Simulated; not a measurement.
For HgO (P3₂21, No. 154; start mp-1077107; the trigonal, cinnabar-type form, not orthorhombic montroydite), PBE (plane waves, PAW) gives:

```
Item                              Value
------------------------------  -------
equilibrium lattice constant a  3.808 Å
lattice parameter c             9.010 Å
```

### Question
What does PBE-D3(BJ) (PAW) give for the same quantities?

### Answer

- lattice constant a: 3.662 Å (drops by 3.8 %)
- lattice parameter c: 8.841 Å (decreases by 1.9 %)

Changes are worked out from the printed values.

Unless a cell is named, each level is at its own relaxed cell (PBE 18.86, PBE-D3(BJ) 17.11 Å³/atom).

Levels without +SOC leave out spin–orbit coupling, which shifts energies and cells of such heavy elements.

Caveats: the relaxation could not lower the start's symmetry, so the cell can be a saddle point above a distorted one (PBE, PBE-D3(BJ)). The program's density-functional and Hartree–Fock values are scalar-relativistic unless marked +SOC, with PAW data made under PBE.

A start named mp-… is a Materials Project structure.
